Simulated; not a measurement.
Abridged output:

```
Relaxation: its limit of steps is 50 (relax.max_steps)
Pseudopotential: Sc, paw, valence charge 11
Pseudopotential: B, paw, valence charge 3
Crystal: 3 atoms, lattice volume = 28.490 Å³
Basis set: ecut = 420 eV, 555 PW (Γ), exchange–correlation on 48×48×48 points (8 copies of the dense FFT grid, shifted against one another)
Bands: 13, of which v1, the nominal top of the filled ones, is band 9 counted from 1 (8 counted from 0)
Symmetry: 8 space group operations
k-points: 1089 of 7497
Functional: x = pbesol(κ = 0.804, μ = 0.12345679012345678), c = pbesol(β = 0.046)
SCF iter   1: F=—  HF=-2419.347542 eV  |F-HF|=—  |Δ(HF+E_count)|=         —  Δρ=4.03e-3  dr2=4.04e-3  ethr=1.77e-3  ⟨swp⟩=4.3  Hψ=68114  notcnv=0
SCF iter   2: F=—  HF=-2419.346153 eV  |F-HF|=—  |Δ(HF+E_count)|=   1.39e-3  Δρ=2.24e-3  dr2=1.55e-3  ethr=2.37e-5  ⟨swp⟩=1.5  Hψ=26367  notcnv=0
SCF 1 converged in 6 iterations: F = -2419.345629 eV  dr2 = 1.61e-10
relax step   1: F+E_penalty+E_count = -2419.34562885 eV  Δ(F+E_penalty+E_count) = +0.000e0 eV  max|allowed force component| = 2.882e-2 eV/Å  Δτ_max = 0.0000 Å  (6 SCF iters, accepted)
Crystal: 3 atoms, lattice volume = 28.490 Å³
SCF iter   1: F=—  HF=-2419.345667 eV  |F-HF|=—  |Δ(HF+E_count)|=         —  Δρ=1.04e-4  dr2=3.32e-6  ethr=1.92e-8  ⟨swp⟩=1.0  Hψ=54480  notcnv=0
SCF iter   2: F=—  HF=-2419.345649 eV  |F-HF|=—  |Δ(HF+E_count)|=   1.84e-5  Δρ=2.98e-5  dr2=1.90e-7  ethr=1.92e-8  ⟨swp⟩=2.0  Hψ=17730  notcnv=0
SCF 2 converged in 8 iterations: F = -2419.345649 eV  dr2 = 4.35e-18
relax step   2: F+E_penalty+E_count = -2419.34564891 eV  Δ(F+E_penalty+E_count) = -2.007e-5 eV  max|allowed force component| = 1.815e-2 eV/Å  Δτ_max = 0.0004 Å  (8 SCF iters, accepted)
Crystal: 3 atoms, lattice volume = 28.490 Å³
SCF iter   1: F=—  HF=-2419.345684 eV  |F-HF|=—  |Δ(HF+E_count)|=         —  Δρ=1.77e-4  dr2=9.61e-6  ethr=5.65e-7  ⟨swp⟩=2.0  Hψ=34937  notcnv=0
SCF iter   2: F=—  HF=-2419.345662 eV  |F-HF|=—  |Δ(HF+E_count)|=   2.14e-5  Δρ=5.06e-5  dr2=5.48e-7  ethr=5.65e-8  ⟨swp⟩=1.8  Hψ=24477  notcnv=0
SCF 3 converged in 6 iterations: F = -2419.345662 eV  dr2 = 1.69e-14
relax step   3: F+E_penalty+E_count = -2419.34566208 eV  Δ(F+E_penalty+E_count) = -1.317e-5 eV  max|allowed force component| = 3.445e-5 eV/Å  Δτ_max = 0.0007 Å  (6 SCF iters, accepted)
SCF converged after 6 iterations
Free energy (F): -2419.345662 eV
Internal energy: -2419.315637 eV  (E = F + TS)
E sigma→0 (E₀):  -2419.330650 eV
Entropy (-TS):   -0.030025 eV (-10.008 meV/atom)
Fermi energy:    12.744183 eV
--- Forces (eV/Å), atoms counted from 1 ---
  atom   1  Sc     0.00000000     0.00000000     0.00000000
  atom   2  B      0.00000000     0.00003445     0.00000000
  atom   3  B     -0.00000000    -0.00003445     0.00000000
--- Stress (GPa, compression-positive) ---
       19.173791      -0.000000       0.000000
       -0.000000       1.892962       0.000000
        0.000000       0.000000       2.916017
  P = ⅓ Tr σ = 7.9943 GPa (79.943 kbar)
--- Relaxed structure (3 steps of the walk, 3 accepted, 0 SCFs on fresh bases) ---
  atoms:
    - { symbol: Sc, position: [6.67650076952985e-21, 1.3353001539106652e-20, 0.0] }
    - { symbol: B, position: [0.6664535468334509, 0.3329070936669016, 0.5] }
    - { symbol: B, position: [0.33354645316654913, 0.6670929063330984, 0.5] }
```

Problem. What was computed, and what are the main results?

Solution. ScB2, 3 atoms in the cell, with PBEsol (plane waves to 420 eV, PAW, no spin-orbit coupling). The last SCF converged to F = -2419.345662 eV, or -806.4486 eV per atom, at a pressure of 7.99 GPa. The total energy compares only with runs of the same code, potentials and settings.

The cells carry an imposed strain or load. Stability against distortions was not tested. The final runs are not spin-polarised. The cell was made from ScB₂ (space group P6/mmm, No. 191) by this change: uniaxial strain ε_xx = −3.40 %.

Keys are those of the program.
